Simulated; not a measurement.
Starting structure for a constructed model of the (0001) surface of wurtzite GaN, Ga-terminated, 2x2 Ga adatom at T1 (bottom of the slab: 3 H on 4 bottom sites).

```xyz
44
Lattice="6.4370 0.0000 0.0000 -3.2185 5.5746 0.0000 0.0000 0.0000 31.0000" Properties=species:S:1:pos:R:3 pbc="T T T"
N      1.6092     0.9291     9.2038
N      4.8277     0.9291     9.2038
N      0.0000     3.7164     9.2038
N      3.2185     3.7164     9.2038
Ga     0.0000     1.8582     9.8501
Ga     3.2185     1.8582     9.8501
Ga    -1.6092     4.6455     9.8501
Ga     1.6092     4.6455     9.8501
N      0.0000     1.8582    11.8253
N      3.2185     1.8582    11.8253
N     -1.6092     4.6455    11.8253
N      1.6092     4.6455    11.8253
Ga     1.6092     0.9291    12.4716
Ga     4.8277     0.9291    12.4716
Ga     0.0000     3.7164    12.4716
Ga     3.2185     3.7164    12.4716
N      1.6092     0.9291    14.4469
N      4.8277     0.9291    14.4469
N      0.0000     3.7164    14.4469
N      3.2185     3.7164    14.4469
Ga     0.0000     1.8582    15.0931
Ga     3.2185     1.8582    15.0931
Ga    -1.6092     4.6455    15.0931
Ga     1.6092     4.6455    15.0931
N      0.0000     1.8582    17.0684
N      3.2185     1.8582    17.0684
N     -1.6092     4.6455    17.0684
N      1.6092     4.6455    17.0684
Ga     1.6092     0.9291    17.7147
Ga     4.8277     0.9291    17.7147
Ga     0.0000     3.7164    17.7147
Ga     3.2185     3.7164    17.7147
N      1.6092     0.9291    19.6899
N      4.8277     0.9291    19.6899
N      0.0000     3.7164    19.6899
N      3.2185     3.7164    19.6899
Ga     0.0000     1.8582    20.3362
Ga     3.2185     1.8582    20.3362
Ga    -1.6092     4.6455    20.3362
Ga     1.6092     4.6455    20.3362
H      1.6092     0.9291     8.1238
H      4.8277     0.9291     8.1238
H      0.0000     3.7164     8.1238
Ga     0.0000     1.8582    22.8762
```

These are PBE (plane waves to 420 eV, PAW) values and carry that method's errors.

Slab: 44 atoms, 14.8 Å thick at the start with caps and adatoms; k 4x4x1, smearing 0.025 eV, dipole-corrected; 8 atoms held, the rest relaxed; held to the start's symmetry, so lower structures may exist; no spin, no spin-orbit, no U. Held atoms (counted from 1): 9, 10, 11, 12, 13, 14, 15, 16.

Question: Which atoms move most when this structure relaxes, how far, and what energy is gained?

Answer: the energy falls by 0.74 eV. In PBE it lies 0.36 eV a 1x1 cell over the lowest computed structure of the same composition (2x2 Ga adatom at T4). Moves over a fifth of the largest (Å, atoms counted from 1):

```csv
atom,Δx,Δy,Δz
Ga44,0.00,0.00,0.47
Ga37,0.00,0.00,0.33
H41,-0.01,0.01,0.11
H42,0.01,0.01,0.11
H43,0.00,-0.01,0.11
```

Path of the relaxation:

| step | E − E_final (eV) |
|---|---|
| 1 | 0.739 |
| 2 | 0.205 |
| 3 | 0.065 |
| 4 | 0.029 |
| 5 | 0.008 |
| 6 | 0.004 |
| 7 | 0.000 |
| 8 | 0.000 |
